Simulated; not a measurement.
Start from PbSe in the rock salt structure (space group Fm-3m, No. 225; a = 6.218 Å).

Modification: cell and atoms relaxed at a pressure of 4.5 GPa.

Levels (PAW): PBE (420 eV, no SOC); r2SCAN (500 eV, spin-orbit coupling left out).

The geometry is relaxed with PBE.

PBE band gap: 0.17 eV
PBE pressure: 4.49 GPa
PBE electron mass: 0.065 mₑ along k, 0.12 mₑ across (at L)

With r2SCAN at the same geometry, the band gap goes up by 0.28 eV to 0.45 eV; the pressure shrinks by 0.875 GPa (4.49 GPa → 3.62 GPa); the electron mass goes from 0.065 mₑ along k, 0.12 mₑ across (at L) to 0.13 mₑ (at L).

Single points use the geometry relaxed with PBE. Their cutoffs differ, which shifts pressures a little. With Pb present, leaving out spin-orbit coupling can change the band edges. Load acts through the strain it causes; cell and atoms are relaxed under it. Masses are band curvatures over ±0.01 Å⁻¹ around the edge. Along k means along the line from Γ to the band edge. Whether these cells are dynamically stable was not tested. The zero or small gap of PbSe under pressure 4.5 GPa can change with the level of theory.
